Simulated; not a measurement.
Convergence study of the plane-wave cutoff for Rb2NiF4 (I4mm, 7 atoms in the cell)

```yaml
crystal:
  lattice:
    - [-2.04798, 2.04798, 6.84926]
    - [2.04798, -2.04798, 6.84926]
    - [2.04798, 2.04798, -6.84926]
  atoms:
    - { symbol: Rb, position: [0.65013, 0.65013, 0.00000] }
    - { symbol: Rb, position: [0.35352, 0.35352, 0.00000] }
    - { symbol: Ni, position: [0.00000, 0.00000, 0.00000], spin: 2.0 }
    - { symbol: F, position: [0.00000, 0.50000, 0.50000] }
    - { symbol: F, position: [0.50000, 0.00000, 0.50000] }
    - { symbol: F, position: [0.85383, 0.85383, 0.00000] }
    - { symbol: F, position: [0.14617, 0.14617, 0.00000] }
```
(The spins are starting values, not results.)

Level of theory: PBEsol, default PAW files made with PBE (plane waves).

Base settings: basis.ecutwfc = 420 eV; kpoints.mp_grid.grid = 3 3 3; hamiltonian.xc = pbesol; hamiltonian.pseudopotentials = {kind: paw} (the program's default PAW files); magnetization.spin_polarized = true; scf.occupations.method = fermi_dirac; scf.occupations.width = 0.01 eV.

The second cell is the first with its lattice scaled by 0.98.

The mesh stays at the base's, so the ladder's end is converged at best in this setting alone.

The first pressure column holds the program's estimate of the finite-basis (Pulay) stress, which hides part of the cutoff error; the other is without it.

Only quantities that move along the ladder and can be compared are tabulated; the gap is left out on so coarse a mesh.

The magnetic state is not the same in all runs, so steps between rows are not convergence errors alone. In particular, the compressed cell's relative energy jumps from 4.26 meV/atom at 420 eV to 39.94 meV/atom at 505 eV, while the first cell's pressure and forces hardly move. This points to a higher electronic state of the compressed cell from 505 eV on, so the last three values in that column are not the converged energy of compression.

The starting cell comes from a database of computed structures (which also holds hypothetical and non-ambient phases and stackings), without a prior relaxation at this level. Its lattice was rescaled by up to half a per cent. One atom was moved a little off its site on purpose. With one magnetic atom in the cell only a parallel order is possible.

Steps (basis.ecutwfc): 145 eV; 170 eV; 190 eV; 210 eV; 230 eV; 250 eV; 295 eV; 380 eV; 420 eV; 505 eV; 630 eV; 1010 eV.

Problem. What is the coarsest basis.ecutwfc that holds the pressure without the Pulay estimate within 0.2 GPa of the last step, with all finer ones?

Solution. 505 eV; the step before is off by 0.46 GPa.

Problem. What is the coarsest basis.ecutwfc that holds the forces within 0.01 eV/Å of the last step, with all finer ones?

Solution. 380 eV; the step before is off by 0.036 eV/Å.

Problem. What is the coarsest basis.ecutwfc that holds the free energy within 2 meV/atom?

Solution. Not settled: the last two steps still differ by 1.1 meV/atom, over half the tolerance, so the ladder does not show it.

```csv
basis.ecutwfc,free energy less the last step's (meV/atom),energy of the compressed cell less the first (meV/atom),pressure (GPa),pressure without the Pulay estimate (GPa),largest difference of a force vector from the last step's (eV/Å)
145 eV,38043.24,-334.88,-11.31,-999.55,2.688
170 eV,18736.58,85.89,14.37,-568.32,3.257
190 eV,10619.46,-67.46,4.98,-364.62,1.527
210 eV,6034.89,44.68,-6.32,-234.75,0.127
230 eV,3496.94,26.53,-5.58,-152.85,0.596
250 eV,1948.11,-22.13,-5.16,-95.93,0.540
295 eV,494.27,12.34,-1.22,-31.91,0.036
380 eV,22.63,5.12,-1.09,-3.32,0.002
420 eV,5.08,4.26,-1.11,-1.58,0.001
505 eV,1.67,39.94,-1.11,-1.12,0.001
630 eV,1.06,39.95,-1.11,-1.12,0.001
1010 eV,0.00,39.96,-1.11,-1.12,0.000
```

At the lowest cutoff the pressure without the Pulay estimate lies 998 GPa under the last step's, the usual sign of Pulay stress in an incomplete plane-wave basis.

Keys are those of the program.
